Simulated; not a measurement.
**A computed series for CoSi2: thickness series**

Start from CoSi2 (space group Fm-3m, No. 225; a = 5.360 Å; non-magnetic). Axes: x, y, z lie along the cube axes.

Free-standing slabs (3 atom(s) a layer) normal to [111] with 15 Å of vacuum; in-plane cell held at bulk.

Levels (PAW, earlier PAW set): PBE (420 eV, spin-orbit coupling left out); r2SCAN (500 eV, no SOC).

The base cell above is that of PBE; each level relaxes its own structures.

| case | shortest interatomic distance, PBE | shortest interatomic distance, r2SCAN |
|---|---|---|
| 1 layer | 226.9 pm | … |
| 2 layers | 228.9 pm | 226.7 pm |
| 3 layers | 229.0 pm | 226.9 pm |
| 4 layers | 228.8 pm | … |
| 5 layers | 228.7 pm | 226.6 pm |
| 6 layers | 228.9 pm | … |

Q: Some entries are withheld; estimate them.

A: 
- 1 layer, shortest interatomic distance, r2SCAN: 224.6 pm
- 4 layers, shortest interatomic distance, r2SCAN: 226.6 pm
- 6 layers, shortest interatomic distance, r2SCAN: 226.7 pm

PBE lies above r2SCAN in every row, by 2.1 pm to 2.3 pm. Near ties aside, they put the cases in the same order.

Whether these cells are dynamically stable was not tested. Seeded moments were not kept for the base. The final runs are not spin-polarised. An odd electron count without spin: CoSi2.
